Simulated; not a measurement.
Take SnS₂ in the CdI2 type structure (space group P-3m1, No. 164; a = 3.661 Å, c = 5.964 Å; layered, stacked along the Cartesian z axis) as the base. Axes: x lies along a and z along c of the hexagonal cell.

Level of theory: r2SCAN+rVV10 (plane waves to 500 eV, PAW, spin-orbit coupling left out).

Strains are applied to the cell and any free atomic positions relax; under biaxial strain the out-of-plane vector relaxes too.

One change was made to it. Results:

```tsv
quantity	base	after
band gap	1.76 eV	1.81 eV
gap character	indirect, Γ → L–M (33 % along)	indirect, k = (0.100, 0.100, 0) in the run's primitive reciprocal basis → L–M (33 % along)
smallest direct gap	2.23 eV	2.21 eV
```

Which of these changes matches the shifts?
(A) uniaxial strain ε_zz = −4.68 %
(B) uniaxial strain ε_zz = +1.34 %
(C) tensor shear ε_xy = +0.94 %
(D) biaxial strain +1.08 %, plane normal [001], relaxed out of plane
(E) uniaxial strain ε_yy = −3.01 %

B, uniaxial strain ε_zz = +1.34 %. For comparison, the band gap in the other runs: tensor shear ε_xy = +0.94 % gives 1.67 eV; biaxial strain +1.08 %, plane normal [001], relaxed out of plane gives 1.63 eV; uniaxial strain ε_yy = −3.01 % gives 1.64 eV; uniaxial strain ε_zz = −4.68 % gives 1.48 eV.

No phonon test of stability was made. k-point labels follow each cell's own Brillouin zone.

The program is a quantum-chemistry and plane-wave code.
